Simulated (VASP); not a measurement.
# RbCl: energy against volume

RbCl (rock salt, Fm-3m, 37.665 Å³/atom and stress up to 0.05 GPa in the relaxed cell, cube axes along x, y and z) under an equal strain ε along all three axes. PBE in VASP (plane waves, PAW), 480 eV, 8×8×8 Γ-centred mesh, Gaussian smearing 0.05 eV; ions are relaxed, or left where forces stay under 0.02 eV/Å, within the symmetry of each cell. Against the start cell, which lies near the measured one, the relaxed cell differs by 5.8 % in volume; the values below rest on it.

Here V stands for volume and E for E less E0.

| volume (Å³/atom) | E less E0 (meV/atom) | pressure (GPa) |
|---|---|---|
| 35.4496 | 6.47 | 0.95 |
| 35.9949 | 3.56 | 0.67 |
| 36.5459 | 1.55 | 0.41 |
| 37.1024 | 0.39 | 0.17 |
| 37.6646 | 0.00 | -0.05 |
| 38.2324 | 0.39 | -0.25 |
| 38.8058 | 1.47 | -0.44 |
| 39.3850 | 3.22 | -0.61 |
| 39.9699 | 5.59 | -0.77 |
| 41.1571 | ? | ? |

### Question
Fit E against V with the third-order Birch-Murnaghan form, a cubic in V^(-2/3), and predict the withheld value at V = 41.1571.

### Answer
With u = V^(-2/3) - 0.0890, the rows have u = 0.0036671, 0.0027289, 0.0018045, 0.0008943, -0.0000025, -0.0008859, -0.0017560, -0.0026135, -0.0034583. Least squares gives E = 0.010 - 8.9·u + 473162·u² + 2623017·u³. Residuals (row less fit): 0.000, -0.003, 0.000, 0.008, -0.010, 0.003, 0.000, 0.002, -0.001; standard error 0.006 (degrees of freedom: 5). Its minimum lies at u = 0.0000094, so V0 = (0.0890094)^(-3/2) = 37.66. There d²E/du² = 946500 and d³E/du³ = 1.574e7, so B0 = (4/9) × 37.66^(-7/3) × 946500 × 0.160218 = 14.2 GPa (the last factor turns the table's units into GPa), and B0' = 4 + (2/3) × 0.0890094 × (1.574e7)/946500 = 5.0. B0' rests on the cubic coefficient alone and has a standard error of 0.1 from these residuals. At the withheld row, u = -0.0051113, so E = 0.010 - 8.9 × (-0.0051113) + 473162 × (-0.0051113)² + 2623017 × (-0.0051113)³ = 12.067 meV/atom. The calculation gives 12.06 meV/atom, 0.007 meV/atom below the prediction (0.1 % of the range of E in the table). The row lies outside the fitted rows, so this is an extrapolation. The scatter of the fitted rows lies at the last printed digit.

Other structures, which can take over under pressure, weren't tried. The same form fitted to the pressure column gives B0' = 4.9; series where the two differ by over 0.4 aren't shown. Rows are the converged runs of the series near zero and its far end, less any whose ions stayed unrelaxed beside relaxed ones; series whose fitted rows scatter by over a few per cent of the range, as at a crossing or softening among them, aren't shown in this form.
